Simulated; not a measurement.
Consider a 16-atom cell of (Al,Ga,In)P started in the zinc blende structure, site fractions Al 0.250, Ga 0.375, In 0.375, short-range order -0.14 in the first shell of the mixed sites (0 is random, a negative value favours unlike neighbours), space group R3m at the end, an ordered arrangement that its symmetry holds. Its start:

```
CELL_PARAMETERS angstrom
      0.00000     5.63529     5.63529
      5.63529     0.00000     5.63529
      5.64036     5.64036    -0.00507
ATOMIC_POSITIONS crystal
  Ga 0.00076 0.99526 0.00321
  In 0.00620 0.99890 0.49599
  Ga 0.00076 0.50076 0.00321
  Al 0.00435 0.50435 0.48694
  Al 0.49691 0.99691 0.00926
  In 0.49890 0.99890 0.49599
  Ga 0.49526 0.50076 0.00321
  In 0.49890 0.50620 0.49599
  P  0.12814 0.13251 0.10684
  P  0.11027 0.13953 0.63993
  P  0.12674 0.62674 0.11977
  P  0.11027 0.61027 0.63993
  P  0.63251 0.13251 0.10684
  P  0.61796 0.11796 0.64613
  P  0.63251 0.62814 0.10684
  P  0.63953 0.61027 0.63993
```

The mixing enthalpy is taken against the end members in the zinc blende type, relaxed in the same cell and mesh.

Computed with PBE (plane waves to 420 eV, PAW). Spin–orbit coupling is left out; PBE gaps are too small against experiment. Its k-point mesh 4×4×4, Fermi–Dirac width 0.01 eV.

```json
[
 {"end member": "AlP", "weight": "0.250", "volume per atom (Å³)": "20.91", "PBE gap (eV)": "1.63"},
 {"end member": "GaP", "weight": "0.375", "volume per atom (Å³)": "20.88", "PBE gap (eV)": "1.57"},
 {"end member": "InP", "weight": "0.375", "volume per atom (Å³)": "26.46", "PBE gap (eV)": "0.44"}
]
```

Predict the alloy's volume, bond lengths, mixing enthalpy and gap.


* **volume per atom**: 22.86 Å³
* **Ga–P bonds**: 2.428 Å on average, from 2.392 to 2.465 (12)
* **In–P bonds**: 2.531 Å on average, from 2.507 to 2.555 (12)
* **Al–P bonds**: 2.400 Å on average, from 2.348 to 2.455 (8)
* **mixing enthalpy per site of the mixed sublattice**: 61 meV
* **departure of the mean lattice parameter from Vegard's line**: under 0.15 %, inside the noise of the relaxations
* **PBE gap over the mesh and listed points off it**: 1.01 eV
